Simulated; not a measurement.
In a bare Ag wire along [111], 19 atoms a period, spin-degenerate bands cross the Fermi level 6 times between Γ and the zone edge.

Computed with PBE (plane waves to 420 eV, PAW). Mesh 1×1×10. No spin polarisation. Periodic along z alone, with about 11 Å of vacuum beside it. An idealised model, cut from the bulk lattice. Only distortions within the start's symmetry and period were free. Values not marked SOC lack spin–orbit coupling.

Q: What are the conductance and the two-terminal resistance of a perfect, endless piece?

A: Each crossing on the half of the zone with k > 0 has a partner at −k, so it gives one mode in each direction. Counting spin there are 12 modes, each carrying e²/h = 38.74 μS. G = 12 × 38.74 = 464.9 μS and R = 1/G = 2.15 kΩ, whatever the length. Scattering by phonons, roughness and contacts can only raise R.
